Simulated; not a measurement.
PbTiO3: element substitutions

Take PbTiO₃ (space group P4mm, No. 99) as the base.

```
PbTiO3
1.0
    3.86044     0.00000     0.00000
    0.00000     3.86044     0.00000
    0.00000     0.00000     4.26010
Ti Pb O
1 1 3
Direct
  0.50000   0.50000   0.46587
  0.00000   0.00000   0.00599
  0.50000   0.50000   0.87936
  0.50000   0.00000   0.37739
  0.00000   0.50000   0.37739
```

Each row replaces one element on all its sites; cell and atoms are relaxed.

Computed with PBEsol/PAW, no spin-orbit coupling.

| change | band gap | lattice parameter a | c/a ratio |
|---|---|---|---|
| base | 1.70 eV | 386.0 pm | 1.104 |
| Pb → Tl | zero | 384.7 pm | 1.073 |
| Pb → C | 0.78 eV | 356.7 pm | 1.304 |
| Pb → Hg | zero | 382.3 pm | 1.066 |

Spin-orbit coupling, missing from the scalar runs, can matter with Pb. Stability against distortions was not tested. As relaxed here, TiTlO3, TiCO3 and TiHgO3 are hypothetical phases, not in the database extracts checked. No Hubbard U is applied, and correlation can decide whether such a compound is a metal. The final runs are not spin-polarised. An odd electron count without spin: TiTlO3. A zero or small gap of TiHgO3 can be the functional's error rather than a property of the material.
